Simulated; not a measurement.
Here is the system:

```yaml
crystal:
  lattice:
    - [2.79789, 1.61537, 2.28879]
    - [-2.79789, 1.61537, 2.28879]
    - [0.00000, -3.23073, 2.28879]
  atoms:
    - { symbol: Ba, position: [0.99880, 0.99880, 0.99880] }
    - { symbol: Ti, position: [0.50771, 0.50771, 0.50771] }
    - { symbol: O, position: [0.48954, 0.98549, 0.48954] }
    - { symbol: O, position: [0.48954, 0.48954, 0.98549] }
    - { symbol: O, position: [0.98549, 0.48954, 0.48954] }
```

A single point on BaTiO3 with a change (pressure 3 GPa), its geometry relaxed with PBEsol.

Calculations: PBEsol (plane waves to 420 eV, PAW, with spin-orbit coupling), earlier PAW set. Γ-centred 8×8×8 mesh, Fermi–Dirac width 0.05 eV.

**Question.** Predict the pressure and smallest direct gap.

**Answer.** 
```json
{
 "pressure": "3.00 GPa",
 "smallest_direct_gap": "2.31 eV"
}
```

Single points use the geometry relaxed with PBEsol. Load acts through the strain it causes; cell and atoms are relaxed under it. No phonon test of stability was made. The cell was made from BaTiO$_{3}$ (space group R3m, No. 160) by this change: pressure 3 GPa. This is not the structure that BaTiO3 has at room temperature and ambient pressure.

The program is a first-principles code.
